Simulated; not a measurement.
The reference is CsI in the CsCl type structure (space group Pm-3m, No. 221; a = 4.667 Å). Axes: x, y, z lie along the cube axes.

Computed with PBE (plane waves to 420 eV, PAW, spin-orbit coupling left out).

Base values:

Band gap: 3.69 eV

Modification: a free-standing slab of 7 layers (14 atoms, 2 a layer) is cut normal to [110], with 15 Å of vacuum and the in-plane cell held at bulk.

Problem. What happens to the change of the spacing d12 from its bulk value of 3.300 Å, gap character and band gap?

Solution. The change of the spacing d12 from its bulk value of 3.300 Å amounts to -2.0 %; the gap character comes out as direct at Γ; the band gap falls by 0.31 eV to 3.38 eV.

With I present, leaving out spin-orbit coupling can change the band edges. Whether these cells are dynamically stable was not tested. k-point labels follow each cell's own Brillouin zone.

The program is a first-principles code.
